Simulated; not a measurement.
**Response to strain in NbN**

The reference is NbN in the rock salt structure (space group Fm-3m, No. 225; a = 4.4221 Å; relaxed with 0.1 eV smearing). Axes: x, y, z lie along the cube axes.

Strains are applied to the cell and any free atomic positions relax.

Computed with PBE (PAW; 420 eV plane waves; scalar-relativistic without spin-orbit coupling).

Candidates:
(a) uniaxial strain ε_yy = +1.13 %
(b) uniaxial strain ε_zz = +3.30 %
(c) isotropic strain −2.43 %
(d) uniaxial strain ε_xx = −0.49 %
(e) uniaxial strain ε_xx = −2.21 %

Notes on the quantities. energy relative to the base: free energy F.

Problem. Order them by energy relative to the base, highest first.

Solution. (c) isotropic strain −2.43 % (+60 meV/atom), (b) uniaxial strain ε_zz = +3.30 % (+20 meV/atom), (e) uniaxial strain ε_xx = −2.21 % (+12 meV/atom), (a) uniaxial strain ε_yy = +1.13 % (+2.6 meV/atom), (d) uniaxial strain ε_xx = −0.49 % (+0.5 meV/atom)

Stability against distortions to lower symmetry was not tested. The final runs are not spin-polarised.
